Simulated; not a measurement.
Band offset of AlP/ZnS (110) on AlP by the potential line-up, from a (110) superlattice of 7 layers of AlP and 7 of ZnS (both in the zinc blende type), in-plane lattice that of AlP; the cell holds Al7P7Zn7S7. Offsets are the edge of ZnS less that of AlP.

Values marked by level come from PBE (plane waves to 420 eV, PAW); HSE06 (plane waves to 420 eV, PAW). Geometries and values that name no level are of the first. No spin–orbit coupling; PBE gaps are too small against experiment. Its k-point mesh 6×5×1, Fermi–Dirac width 0.01 eV. HSE06 ran on meshes of its own (5×4×5); its edges and gaps are taken over the mesh and over extra points off it, mostly where PBE has its edges.

```tsv
quantity (eV)	AlP	ZnS
valence edge over the bulk's mean potential (HSE06)	2.187	1.384
conduction edge over the same (HSE06)	4.504	4.468
```

In the superlattice the mean electrostatic potential energy in ZnS lies +0.070 eV against that in AlP (PBE).

Q: Work out the offsets.

A: Valence: 1.384 − (2.187) + (+0.070) = -0.73 eV. Conduction: 4.468 − (4.504) + (+0.070) = +0.03 eV.
